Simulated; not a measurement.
# SnSe2: two layers a cell, second turned by 180° and not shifted, start P6_3/mmc

Take SnSe$_{2}$ in the CdI2 type structure (space group P-3m1, No. 164; a = 3.826 Å, c = 6.231 Å; layered, stacked along the Cartesian z axis) as the base.

Modification: the layers are restacked (two layers a cell, second turned by 180° and not shifted, start P6_3/mmc; a/√3 is a third of the long diagonal of a hexagonal layer's cell, and shifts in brackets are in units of the in-plane vectors) and relaxed.

Method: r2SCAN+rVV10 (PAW; 500 eV plane waves; no spin-orbit coupling). Settings: 10×10×3 k-points, 0.05 eV Fermi–Dirac smearing, for the changed cell.

```json
[
 {"quantity": "volume per atom", "base": "26.33 Å³", "changed": "29.52 Å³", "shift": "+3.19 Å³"},
 {"quantity": "density", "base": "5.82 g/cm³", "changed": "5.19 g/cm³", "shift": "-0.63 g/cm³"},
 {"quantity": "energy relative to the base (σ→0)", "base": "0 meV/atom", "changed": "+31 meV/atom", "shift": "+31 meV/atom"},
 {"quantity": "band gap", "base": "0.94 eV", "changed": "0.83 eV", "shift": "-0.11 eV"},
 {"quantity": "gap character (in this cell's own zone, which can be folded)", "base": "–", "changed": "indirect, Γ–M (25 % along) → M", "shift": "–"}
]
```

Stability against distortions was not tested. Labels are those of the standard path for the cell's own space group.
